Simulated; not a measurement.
Mg on the 1x1 (100) surface of rock-salt TiN (cut with top plane N + Ti), one in a 2x1 cell, energies for each (18.0 Å²). Energies are against an atom of hcp Mg, without zero-point or thermal terms; each row is named by its start.

Host crystal: rock-salt TiN, a metal or without a clear band gap (PBE).

Computed with PBE (plane waves to 420 eV, PAW).

Slab: 17 atoms, 6.5 Å thick at the start under the adsorbate (thin: gaps and levels are the slab's own); k 5x10x1, smearing 0.1 eV, dipole-corrected; 8 atoms held, the rest relaxed; each run with such symmetry as its start has; no spin, no spin-orbit, no U, no dispersion correction.

A negative adsorption energy means that the adsorbate is more stable on the surface than in its reference. Starts that drift may end in the same place. Heights count from the host atoms within 0.3 Å of the top one.

| starting site | E_ads (eV) | height (Å) | nearest host atom (Å) | bonded to | Δ work function (eV) | lateral drift (Å) |
|---|---|---|---|---|---|---|
| top N | 0.31 | 2.24 | N 2.19 | N + 4 Ti | 0.75 | 0.0 |
| top Ti | (withheld) | 3.16 | Ti 3.21 | Ti | 0.31 | 0.0 |
| hollow N-N-Ti-Ti | (withheld) | 2.41 | N 2.77 | 2 Ti | 0.28 | 0.0 |
| bridge N-Ti (span 2.1 Å) | 0.31 | 2.24 | N 2.19 | N + 4 Ti | 0.75 | 1.1 |

Question: What belongs in the gaps?

Answer: 
- top Ti, E_ads (eV): 1.01
- hollow N-N-Ti-Ti, E_ads (eV): 0.59
